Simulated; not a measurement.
# Hypothetical anti-fluorite Tl2S: response to strain

Take Tl2S in the anti-fluorite structure (space group Fm-3m, No. 225; a = 7.375 Å; a hypothetical phase, not in the database extracts checked) as the base. Axes: x, y, z lie along the cube axes.

Strains are applied to the cell and any free atomic positions relax; under biaxial strain the out-of-plane vector relaxes too; under stress the whole cell relaxes.

Levels (PAW): PBE (420 eV, spin-orbit coupling left out); PBEsol (420 eV, no spin-orbit coupling).

The base cell above is that of PBE; each level relaxes its own structures.

Notes on the quantities. energy relative to the base: free energy F.

| case | energy relative to the base, PBE | energy relative to the base, PBEsol |
|---|---|---|
| biaxial strain −0.88 %, plane normal [001], relaxed out of plane | +0.5 meV/atom | +0.4 meV/atom |
| biaxial strain +1.06 %, plane normal [001], relaxed out of plane | +0.7 meV/atom | +0.6 meV/atom |
| biaxial strain +3.68 %, plane normal [001], relaxed out of plane | +8.7 meV/atom | +7.4 meV/atom |
| biaxial strain −0.67 %, plane normal [110], relaxed out of plane | 0.0 meV/atom | 0.0 meV/atom |
| uniaxial strain ε_xx = −3.65 % | +4.7 meV/atom | +5.0 meV/atom |
| uniaxial strain ε_xx = −1.15 % | +0.5 meV/atom | +0.5 meV/atom |
| uniaxial strain ε_yy = −3.65 % | +4.7 meV/atom | +5.0 meV/atom |
| uniaxial strain ε_yy = −2.19 % | +1.7 meV/atom | +1.7 meV/atom |
| uniaxial strain ε_yy = +5.47 % | +9.7 meV/atom | +9.5 meV/atom |
| uniaxial strain ε_zz = −0.62 % | +0.1 meV/atom | +0.1 meV/atom |
| uniaxial stress, 1 GPa tension along x | +5.3 meV/atom | +5.2 meV/atom |
| strain tensor (xx, yy, zz, yz, xz, xy) = (+2.45, +1.14, −0.11, −0.89, −1.01, +0.15) % | +3.1 meV/atom | +3.3 meV/atom |

The two levels differ by at most about 1.3 meV/atom. Near ties aside, they put the cases in the same order.

A case with no gap was solved on a k-mesh chosen for an insulator, which is coarse for it. Stability under load was not tested beyond the relaxation. The final runs are not spin-polarised.
